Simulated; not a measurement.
Structure of amorphous Si24O30C8N6H6 (periodic cell):

```xyz
74
Lattice="10.2486 0.7164 0.1348 0.7164 9.7186 0.2057 0.1348 0.2057 10.2143" Properties=species:S:1:pos:R:3 pbc="T T T"
Si     1.6942     2.7091     5.6324
Si     9.4046     3.9536     4.7918
Si     4.5148     5.8374     7.2934
Si     8.4990     6.9612     7.8575
Si     7.2868     5.7641     6.0720
Si     1.0417     1.0243     3.3291
Si     9.7566     5.8692     2.2119
Si     0.6464     4.6880     8.7694
Si     7.6158     8.4376     9.5991
Si     6.8272     7.4703     3.2376
Si    10.2043     3.3300     0.8244
Si     7.6821     6.5131     1.1847
Si     9.6631     8.7451     2.9118
Si     0.4800     1.5543     8.1474
Si     2.6456     8.5123     9.2580
Si     3.3272     6.2466     5.1843
Si     5.1970     0.9828     6.2058
Si     7.5346     1.5894     8.1399
Si     7.0816     3.6066     0.2520
Si     1.0982     6.4600     7.2086
Si     4.8759     8.6909     8.5941
Si     3.3693     4.6599    10.1264
Si     4.3473     8.9602     4.3062
Si     1.2326     9.4468     0.9746
O      9.7992     7.7703     7.1819
O      5.3700     8.2600     3.1920
O      8.5289     3.2665     0.9947
O      4.2839     3.8695     1.0205
O      5.3196    10.1078     5.0101
O      1.9803     2.1920     4.1409
O      5.1373     7.2982     7.8267
O     10.0308     9.4610     1.4709
O      7.0012     6.7141     4.7215
O     10.3636     7.2594     2.8915
O      5.9266     5.1430     6.7399
O      3.8948     7.8801     5.4076
O      7.3621     2.9781     8.9892
O      5.9753     8.7141     9.8089
O      1.6882     6.5199     5.7095
O      1.5925     9.9516     9.3349
O      1.4470     1.5868     6.8358
O      9.2607     1.6775     7.6363
O      9.4268     4.7881     3.4129
O      4.1141     5.0458     8.7438
O      5.0942    10.0284     7.6795
O      8.2341     9.9979     9.3853
O      8.0766     4.3744     5.6118
O      6.9428     5.2660     0.3143
O      0.4328     3.7279     5.6426
O      8.0482     8.6417     3.1362
O      2.2773     8.1748     0.6742
O      2.9544     9.5416     3.6489
O      1.8964     7.5513     8.2092
O      9.2760     5.8811     8.8954
C      5.2162     1.6954     1.0414
C      0.8163     1.2704     1.5454
C      5.4328     3.0277     0.8885
C      7.9145     0.6878     5.4826
C      1.6293     4.9634    10.3034
C      9.0053     1.0661     4.7183
C      6.9296     1.2927     6.4442
C      4.1546     2.5732     6.2260
N      4.0348     1.0630     1.2088
N      3.2827     3.3726     6.1402
N     10.4352     9.7174     4.1897
N      0.6068     4.2101     1.1249
N      0.3807     2.8987     9.1033
N      9.7344     2.2387     4.4904
H     10.9134     9.0713     4.8359
H      8.4536     9.3455     5.5064
H      3.1527     1.5497     1.3711
H      4.7590     9.7847     1.5884
H      6.0849     1.0388     0.9780
H      9.2433     1.1795     6.7347
```

These are PBE, scalar-relativistic without spin-orbit coupling (plane waves to 420 eV, PAW) values and carry that method's errors.

A CHGNet melt-quench gave the starting glass, which DFT then relaxed. O and N atoms were pushed apart under 1.9 Å during the dynamics, to hinder bonds among them. The hot cell started wider than the set density and was brought back towards it in steps. It is the lowest in DFT energy of 2 quenches. It is a model cell: composition and starting density were chosen by hand, and all elements were melted together. No dispersion term was used. Its density started from a set value of 2.20 and ended at 2.20 g/cm³. The simulated quench (nominally 710 K/ps over its main leg) is rapid and tends to freeze in more defects than a deposited or slowly cooled glass has. A cell of this size samples the disorder only roughly. The volume was held where the preparation left it and the shape relaxed, at a PBE pressure of -1.4 GPa (tension). Stress components on the final sampling reach 1.4 GPa.

Neighbours within Si-Si 2.60 Å, Si-O 2.04 Å, Si-C 2.19 Å, Si-N 2.12 Å, Si-H 1.70 Å, O-O 1.58 Å, O-C 1.70 Å, O-N 1.64 Å, O-H 1.24 Å, C-C 1.78 Å, C-N 1.72 Å, C-H 1.32 Å, N-N 1.70 Å, N-H 1.28 Å, H-H 0.90 Å count as bonded. Two cations that share two anions don't count as bonded, nor two that share one unless they lie closer than Si-Si 2.38 Å, Si-C 2.00 Å, C-C 1.63 Å.

Give the coordination numbers, mean bond lengths and angles.


```
Quantity                                               Result
-----------------------  ------------------------------------
Mean coordination of Si            3.92 (2 with 3, 22 with 4)
Mean coordination of O             2.07 (28 with 2, 2 with 3)
Mean coordination of C              2.88 (1 with 2, 7 with 3)
Mean coordination of N              2.83 (1 with 2, 5 with 3)
Mean coordination of H                        1.00 (6 with 1)
Mean Si-O bond           1.670 Å (spread 0.049 Å, 60 counted)
Mean Si-Si bond           2.429 Å (spread 0.047 Å, 8 counted)
Mean Si-C bond            1.818 Å (spread 0.044 Å, 9 counted)
Mean Si-N bond            1.790 Å (spread 0.071 Å, 9 counted)
Bond angle at Si                    mean 109.1°, spread 10.7°
Bond angle at O                     mean 135.1°, spread 18.3°
Bond angle at C                     mean 120.5°, spread 13.3°
Bond angle at N                      mean 117.8°, spread 8.3°
```

Which atoms depart from the most common coordination of their element?

Si16 has 3 (O39 1.74 Å, O36 1.74 Å, Si3 2.45 Å); Si22 has 3 (O44 1.62 Å, O28 1.63 Å, C59 1.78 Å); O40 has 3 (Si14 1.69 Å, Si15 1.79 Å, Si24 1.89 Å); O42 has 3 (H74 1.03 Å, Si14 1.71 Å, Si18 1.80 Å); C62 has 2 (N64 1.19 Å, Si17 1.90 Å); N64 has 2 (C62 1.19 Å, Si1 1.79 Å).
